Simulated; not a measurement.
Al (fcc), Σ3 (112) [1-10] symmetric tilt. One Li atom replaces one Al atom in a bicrystal of 24 atoms (one solute to 20 Å² of one boundary, a high coverage); atoms relaxed, cell held. Energies count from the site farthest from both boundaries, which lies only 5.0 Å away; negative means that the solute is drawn to the site. The cell is neutral. k-points: Γ-centred 5×11×2 mesh; occupations: Fermi-Dirac, 0.10 eV; spin polarisation not allowed. Scalar-relativistic, no spin-orbit coupling.

Sites tried, by distance from the nearest boundary plane (Å): 0.11, 0.98, 1.08, 1.52.

Question: Does Li segregate by PBE, and with what energy at each site?

Answer: 0.11 Å: 0.07 eV; 0.98 Å: 0.09 eV; 1.08 Å: 0.03 eV; 1.52 Å: 0.10 eV. No site tried binds it by more than 0.05 eV.
